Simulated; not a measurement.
# Convergence study of the plane-wave cutoff for MoSe2 (R3m, 3 atoms in the cell)

```
CELL_PARAMETERS angstrom
      1.65177     0.95365     6.82549
     -1.65177     0.95365     6.82549
      0.00000    -1.90730     6.82549
ATOMIC_POSITIONS crystal
  Mo 0.66920 0.66920 0.66920
  Se 0.41385 0.41385 0.41385
  Se 0.25306 0.25306 0.25306
```

Level of theory: PBEsol, default PAW files made with PBE (plane waves).

Base settings: basis.ecutwfc = 420 eV; kpoints.mp_grid.grid = 7 7 7; hamiltonian.xc = pbesol; hamiltonian.pseudopotentials = {kind: paw} (the program's default PAW files); scf.occupations.method = fermi_dirac; scf.occupations.width = 0.02 eV.

The second cell is the first with its lattice scaled by 0.98.

The mesh stays at the base's, so the ladder's end is converged at best in this setting alone.

The first pressure column holds the program's estimate of the finite-basis (Pulay) stress, which hides part of the cutoff error; the other is without it.

Only quantities that move along the ladder and can be compared are tabulated.

The count of work is k-points × plane waves × bands × iterations; it is no time. 

The starting cell comes from a database of computed structures (which also holds hypothetical and non-ambient phases and stackings), without a prior relaxation at this level. Its lattice was rescaled by up to half a per cent. One atom was moved a little off its site on purpose. Spin polarisation is off. In the base run, forces exceed 1 eV/Å.

Steps (basis.ecutwfc): 145 eV; 170 eV; 190 eV; 210 eV; 230 eV; 250 eV; 295 eV; 335 eV; 380 eV; 420 eV; 460 eV; 505 eV; 565 eV; 630 eV; 735 eV; 840 eV; 1010 eV.

Question: What is the coarsest basis.ecutwfc that holds the free energy within 5 meV/atom of the last step, with all finer ones?

Answer: 380 eV, at 0.23 of the last step's count of work; the step before is off by 6.0 meV/atom.

Question: What is the coarsest basis.ecutwfc that holds the pressure within 0.2 GPa of the last step, with all finer ones?

Answer: 295 eV, at 0.15 of the last step's count of work; the step before is off by 0.32 GPa.

Question: What is the coarsest basis.ecutwfc that holds the energy of the compressed cell less the first within 2 meV/atom of the last step, with all finer ones?

Answer: 295 eV, at 0.15 of the last step's count of work; the step before is off by 3.5 meV/atom.

| basis.ecutwfc | free energy less the last step's (meV/atom) | energy of the compressed cell less the first (meV/atom) | pressure (GPa) | pressure without the Pulay estimate (GPa) | largest difference of a force vector from the last step's (eV/Å) | count of work / last |
|---|---|---|---|---|---|---|
| 145 eV | 19118.38 | 97.93 | 1.32 | -450.11 | 0.513 | 0.071 |
| 170 eV | 8523.73 | 89.57 | 1.56 | -233.97 | 0.025 | 0.091 |
| 190 eV | 4443.02 | -17.39 | -1.72 | -142.96 | 0.037 | 0.11 |
| 210 eV | 2201.80 | 5.83 | -1.91 | -85.27 | 0.062 | 0.12 |
| 230 eV | 1024.40 | 35.14 | -1.48 | -48.11 | 0.074 | 0.13 |
| 250 eV | 449.07 | 19.72 | -1.29 | -25.43 | 0.053 | 0.15 |
| 295 eV | 52.29 | 23.87 | -0.89 | -4.89 | 0.010 | 0.15 |
| 335 eV | 5.98 | 23.60 | -0.93 | -1.46 | 0.006 | 0.19 |
| 380 eV | 1.29 | 23.37 | -0.96 | -0.99 | 0.002 | 0.23 |
| 420 eV | 0.87 | 23.34 | -0.96 | -0.98 | 0.001 | 0.27 |
| 460 eV | 0.52 | 23.31 | -0.96 | -0.98 | 0.001 | 0.30 |
| 505 eV | 0.30 | 23.30 | -0.97 | -0.97 | 0.001 | 0.35 |
| 565 eV | 0.17 | 23.29 | -0.97 | -0.97 | 0.000 | 0.42 |
| 630 eV | 0.09 | 23.28 | -0.97 | -0.97 | 0.000 | 0.49 |
| 735 eV | 0.03 | 23.27 | -0.97 | -0.97 | 0.000 | 0.62 |
| 840 eV | 0.01 | 23.27 | -0.97 | -0.97 | 0.000 | 0.75 |
| 1010 eV | 0.00 | 23.27 | -0.97 | -0.97 | 0.000 | 1.0 |

The energy difference between the two cells stays within 1 meV/atom of the last step's from 295 eV on, the total only from 420 eV on: much of the error is common to both cells and cancels.

At the lowest cutoff the pressure without the Pulay estimate lies 449 GPa under the last step's, the usual sign of Pulay stress in an incomplete plane-wave basis.

Keys are those of the program.
